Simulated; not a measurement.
Formation energy of the bound charge states of N vacancy + 1 H in metastable zinc-blende AlN (start: the N site; 1 H on the vacancy's neighbours; 64-site cell, 2×2×2 shifted sampling) against the Fermi level, Al-rich (Δμ(N) = -2.69 eV, Δμ(H) = -0.003 eV, bounded by AlH3 (R-3c); only phases computed here count, gases as isolated molecules at 0 K). Method: PBE, PAW (plane waves to 420 eV).

Cell and caveats: 64-site cell; 2×2×2 shifted k-points; host gap 3.31 eV; charged states image-corrected; energies good to tenths of an eV; flagged in the runs: a strain field that reaches the edge of the cell.

Left out: charge −1 (carrier in host band states).

```tsv
E_F − E_VBM (eV)	q = +2	q = +1	q = 0
0.00	-1.97	0.56	2.57
0.41	-1.14	0.98	2.57
0.83	-0.31	1.39	2.57
1.24	0.51	1.81	2.57
1.66	1.34	2.22	2.57
2.07	2.17	2.63	2.57
2.48	3.00	3.05	2.57
2.90	3.83	3.46	2.57
3.31	4.65	3.88	2.57
```

Crossings of the lowest lines: (+2/0) at 2.27 eV.
